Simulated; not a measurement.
Start from Pd in the fcc (Cu type) structure (space group Fm-3m, No. 225; a = 3.876 Å).

Structures relaxed with PBEsol, no spin-orbit coupling.

Base:

Simulated powder pattern, Co Kα, λ = 1.79026 Å (kinematic, ideal powder, no thermal factors, no anomalous dispersion; the 8 strongest lines at most, above 2 %, up to 2θ = 90°):

```csv
2θ (°),I/Imax (%),hkl
47.16,100,(111)
55.02,47,(200)
81.57,30,(220)
```

One thing is altered: an isotropic linear strain of +4.47 %; the atoms relax in the strained cell.

Task: How do the reflections move or split?

Result: 
Simulated powder pattern, Co Kα, λ = 1.79026 Å (kinematic, ideal powder, no thermal factors, no anomalous dispersion; the 8 strongest lines at most, above 2 %, up to 2θ = 90°):

```json
[
 {"2θ (°)": "45.03", "I/Imax (%)": "100", "hkl": "(111)"},
 {"2θ (°)": "52.48", "I/Imax (%)": "47", "hkl": "(200)"},
 {"2θ (°)": "77.41", "I/Imax (%)": "30", "hkl": "(220)"}
]
```

The indices refer to the base's conventional cell; one index is shown for lines that coincide.

No phonon test of stability was made. The final runs are not spin-polarised. Pd lies near a magnetic instability that expansion can trigger; it was not tested.
